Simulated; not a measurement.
Start from PbSe in the rock salt structure (space group Fm-3m, No. 225; a = 6.218 Å). Axes: x, y, z lie along the cube axes.

Method: PBE (PAW, no SOC).

Before the change:

| Property | Value |
|---|---|
| Band gap | 0.43 eV |
| Shortest interatomic distance | 3.109 Å |
| Electron mass | 0.15 mₑ along k, 0.12 mₑ across (at L) |

The change: tensile biaxial strain of 1.00 % in the plane normal to [001], as in epitaxy on a mismatched substrate; the out-of-plane cell vector and the atoms relax.

Q: How does this affect the ratio −ε⊥/ε∥?

A: The ratio −ε⊥/ε∥ amounts to 0.22.

Q: What does the calculation give for the band gap after the change?

A: The band gap increases by 0.05 eV to 0.48 eV.

Q: What happens to the shortest interatomic distance?

A: The shortest interatomic distance shrinks by 0.007 Å to 3.102 Å.

Q: What happens to the electron mass?

A: The electron mass becomes 0.16 mₑ along k, 0.12 mₑ across (at L) (base: 0.15 mₑ along k, 0.12 mₑ across (at L)).

With Pb present, leaving out spin-orbit coupling can change the band edges. Masses are band curvatures over ±0.01 Å⁻¹ around the edge. Along k means along the line from Γ to the band edge. No phonon test of stability was made.
